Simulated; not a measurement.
MoS2 (√13×√13) on GaSe (3×3), twisted by 166.1° (MoS2 trigonal-prismatic (1H); layers strained to one cell)

These are PBE+D3(BJ) (plane waves to 420 eV, PAW) values and carry that method's errors. Scalar-relativistic, without spin–orbit coupling; the runs are not spin-polarised; PBE gaps are too small against experiment. Its k-point mesh 3×3×1, Fermi–Dirac width 0.01 eV. A dipole correction is on.

The gap between facing atomic planes is 3.29 Å. The step of the vacuum level across the stack (top less bottom) is +0.05 eV. The in-plane strain of MoS2 against the same sheet relaxed alone is -0.5 % and the interaction energy of the frozen layers is -20.7 meV/Å². The interaction energy without the D3 term at this geometry is +4.3 meV/Å². The PBE gap over the mesh and listed points off it is 1.54 eV and the valence and conduction edges under the vacuum level of the lower face is 5.55 and 4.01 eV. The valence and conduction offsets, upper less lower, from the shift of the potential inside the sheets is 0.00 and -0.20 eV and the pair of offsets from the separate layers' vacuum levels is -0.08 and -0.28 eV.

```
CELL_PARAMETERS angstrom
     11.31274     0.00000     0.00000
     -5.65637     9.79712     0.00000
      0.00000     0.00000    29.12000
ATOMIC_POSITIONS crystal
  Se 0.22239 0.11171 0.30683
  Se 0.22206 0.44495 0.30677
  Se 0.22289 0.77794 0.30677
  Se 0.55529 0.11077 0.30647
  Se 0.55548 0.44471 0.30647
  Se 0.55505 0.77711 0.30677
  Se 0.88829 0.11068 0.30683
  Se 0.88923 0.44452 0.30647
  Se 0.88932 0.77761 0.30683
  Ga 0.11077 0.22271 0.34717
  Ga 0.11089 0.55589 0.34742
  Ga 0.11194 0.88923 0.34717
  Ga 0.44515 0.22271 0.34708
  Ga 0.44411 0.55500 0.34742
  Ga 0.44500 0.88911 0.34742
  Ga 0.77729 0.22244 0.34708
  Ga 0.77756 0.55485 0.34708
  Ga 0.77729 0.88806 0.34717
  Ga 0.11048 0.22315 0.43106
  Ga 0.11077 0.55610 0.43148
  Ga 0.11267 0.88952 0.43106
  Ga 0.44573 0.22325 0.43103
  Ga 0.44390 0.55467 0.43148
  Ga 0.44533 0.88923 0.43148
  Ga 0.77675 0.22248 0.43103
  Ga 0.77752 0.55427 0.43103
  Ga 0.77685 0.88733 0.43106
  Se 0.22304 0.11284 0.47093
  Se 0.22135 0.44486 0.47196
  Se 0.22351 0.77865 0.47196
  Se 0.55549 0.11149 0.47204
  Se 0.55601 0.44451 0.47204
  Se 0.55514 0.77649 0.47196
  Se 0.88716 0.11020 0.47093
  Se 0.88851 0.44399 0.47204
  Se 0.88980 0.77696 0.47093
  S  0.94991 0.12807 0.58628
  S  0.02612 0.43553 0.58521
  S  0.10129 0.74361 0.58555
  S  0.17817 0.05009 0.58628
  S  0.25639 0.35768 0.58555
  S  0.33333 0.66667 0.58496
  S  0.40940 0.97388 0.58521
  S  0.48642 0.28118 0.58516
  S  0.56447 0.59060 0.58521
  S  0.64232 0.89871 0.58555
  S  0.71882 0.20524 0.58516
  S  0.79476 0.51358 0.58516
  S  0.87193 0.82183 0.58628
  Mo 0.00000 0.00000 0.64047
  Mo 0.07747 0.30798 0.63968
  Mo 0.15378 0.61542 0.63909
  Mo 0.23051 0.92253 0.63968
  Mo 0.30772 0.23020 0.63967
  Mo 0.38458 0.53837 0.63909
  Mo 0.46163 0.84622 0.63909
  Mo 0.53863 0.15365 0.63907
  Mo 0.61502 0.46137 0.63907
  Mo 0.69202 0.76949 0.63968
  Mo 0.76980 0.07752 0.63967
  Mo 0.84635 0.38498 0.63907
  Mo 0.92248 0.69228 0.63967
  S  0.94890 0.12920 0.69404
  S  0.02565 0.43652 0.69327
  S  0.10227 0.74279 0.69350
  S  0.18030 0.05110 0.69404
  S  0.25721 0.35948 0.69350
  S  0.33333 0.66667 0.69305
  S  0.41088 0.97435 0.69327
  S  0.48786 0.28193 0.69325
  S  0.56348 0.58912 0.69327
  S  0.64052 0.89773 0.69350
  S  0.71807 0.20593 0.69325
  S  0.79407 0.51214 0.69325
  S  0.87080 0.81970 0.69404
```
